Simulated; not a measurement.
Take Y in the hcp (Mg type) structure (space group P6_3/mmc, No. 194) as the base.

```
Y
1.0
    3.68257     0.00000     0.00000
   -1.84129     3.18920     0.00000
    0.00000     0.00000     5.69848
Y
2
Direct
  0.33333   0.66667   0.75000
  0.66667   0.33333   0.25000
```

Calculations: r2SCAN (PAW, scalar-relativistic without spin-orbit coupling).

One change was made to it. Results:

```csv
quantity,base,after
c/a ratio,1.547,1.624
lattice parameter a,368.3 pm,363.9 pm
```

### Question
Name the change that was made.
A) Y → Gd
B) Y → Yb
C) Y → La

### Answer
A, Y → Gd. For comparison, the lattice parameter a in the other runs: Y → Yb gives 365.6 pm; Y → La gives 381.5 pm. The Yb value is far too small: real Yb metal is divalent, and its atoms are much larger than those of Y.

The magnetic state is the one reached from the starting moments; the real material's order can differ, and small cells can't hold many antiferromagnetic ones. The state of the 4f shell was not checked for lower solutions. Whether these cells are dynamically stable was not tested. Seeded moments were not kept for Y → Yb. Spin-polarised in the final run: Gd (ferromagnetic); the other runs are not. This is not the structure that Yb (fcc) or La (double hcp) has at room temperature and ambient pressure.
